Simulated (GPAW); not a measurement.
A self-consistent single point of ZrS2 (P-3m1, 3 atoms in the cell) with GPAW.

Computed with PBE+U, GPAW PAW datasets PBE (gpaw-data 1.0.1) (plane waves; GPAW).

```yaml
crystal:
  lattice:
    - [3.76484, 0.00000, 0.00000]
    - [-1.88242, 3.26045, 0.00000]
    - [0.00000, 0.00000, 6.16130]
  atoms:
    - { symbol: Zr, position: [0.00000, 0.00000, 0.00000] }
    - { symbol: S, position: [0.66667, 0.33333, 0.76209] }
    - { symbol: S, position: [0.33333, 0.66667, 0.23791] }
```

Reference input (self-consistent single point, DFT PBE, plane waves, GPAW PAW datasets PBE (gpaw-data 1.0.1)): mode = pw; ecut = 550 eV; xc = PBE; kpts = 8 8 5; mesh shift (steps) = 0 0 0; occupations.name = fermi-dirac; occupations.width = 0 eV; nbands = -6; convergence.forces = 0.001 eV/Å; convergence.bands = -4; symmetry.symmorphic = false; symmetry.tolerance = 0.0005. This run's input differs from it in these lines:

```diff
@@ -15,2 +15,3 @@
             xc='PBE',
+            setups={'Zr': ':d,7.0'},
             kpts={'size': (8, 8, 5), 'gamma': True},
```

Output (repeated stretches shortened):

```
     iter     time        total  log10-change:
                         energy   eigst   dens  force
iter:   1 --:--:--   -17.481982   +0.78
iter:   2 --:--:--   -17.119264   -0.13  -0.94
iter:   3 --:--:--   -16.033211   -0.59  -0.99
iter:   4 --:--:--   -15.817547   -0.66  -1.19
iter:   5 --:--:--   -15.966813   -1.12  -1.31
iter:   6 --:--:--   -16.187652   -0.78  -1.47
iter:   7 --:--:--   -16.120339   -0.80  -1.42
iter:   8 --:--:--   -15.896800   -1.04  -1.47
iter:   9 --:--:--   -15.899799   -2.79  -2.16
iter:  10 --:--:--   -15.896643c  -2.45  -2.23
iter:  11 --:--:--   -15.895598c  -2.38  -2.37
iter:  12 --:--:--   -15.897089c  -2.91  -2.89
iter:  13 --:--:--   -15.895169c  -3.93  -2.64
iter:  14 --:--:--   -15.895755c  -4.26  -2.96
   [... 6 lines left out ...]
iter:  21 --:--:--   -15.895192c  -5.69  -3.24
iter:  22 --:--:--   -15.895135c  -4.91  -3.31
iter:  23 --:--:--   -15.895136c  -5.91  -3.47
iter:  24 --:--:--   -15.895132c  -5.60  -3.49
iter:  25 --:--:--   -15.895131c  -5.77  -4.07c
iter:  26 --:--:--   -15.895131c  -6.53  -4.45c
iter:  27 --:--:--   -15.895131c  -7.12  -4.50c
iter:  28 --:--:--   -15.895131c  -7.63c -4.54c
iter:  29 --:--:--   -15.895131c  -7.54c -4.64c -2.37
iter:  30 --:--:--   -15.895131c  -7.93c -4.81c -3.76c
Converged after 30 iterations.

Dipole moment: (0.000000, -0.000000, -0.000000) |e|*Ang

Energy contributions relative to reference atoms: (reference = -119608.811030)

Kinetic:         +8.630450
Potential:      -13.922113
External:        +0.000000
XC:             -11.082036
Entropy (-ST):   +0.000000
Local:           +0.478568
SIC:             +0.000000
--------------------------
Free energy:    -15.895131
Extrapolated:   -15.895131

Showing only first 2 kpts
 Kpt  Band  Eigenvalues  Occupancy
  0    10      4.08950    2.00000
  0    11      4.21775    2.00000
  0    12      7.41658    0.00000
  0    13      7.41675    0.00000

  1    10      4.06146    2.00000
  1    11      4.06147    2.00000
  1    12      7.40625    0.00000
  1    13      7.40641    0.00000

Fermi level: 5.36028

Gap: 2.199 eV
Transition (v -> c):
   [... lines left out ...]
Direct gap: 2.916 eV
Transition at: (s=0, k=12, n=11, [0.25, 0.00, -0.20])
Energy (eV): -15.895131

Forces in eV/Ang:
  0 Zr    0.00000    0.00000    0.00000
  1 S     0.00000    0.00000    0.05459
  2 S    -0.00000   -0.00000   -0.05459

Stress tensor:
    -0.006361     0.000000     0.000000
     0.000000    -0.006361    -0.000000
     0.000000    -0.000000    -0.003105
Stress (GPa, Voigt): [-1.0191 -1.0191 -0.4975 -0.      0.      0.    ]
```

The run converged in 30 iterations. GPAW prints stress with tension positive. Against the reference run the pressure goes from -4.53 to 0.85 GPa, the largest force goes from 0.604 to 0.055 eV/Å and the gap on the mesh goes from 1.077 to 2.199 eV.

The starting cell comes from a database of computed structures (which also holds hypothetical and non-ambient phases and stackings), without a prior relaxation at this level. Its lattice was rescaled by a random factor within 2.5 % of one. Spin polarisation is off. The U value is a test value, put on the formally empty d shell of Zr4+.

Cost on one core of a shared machine: roughly 40 s.
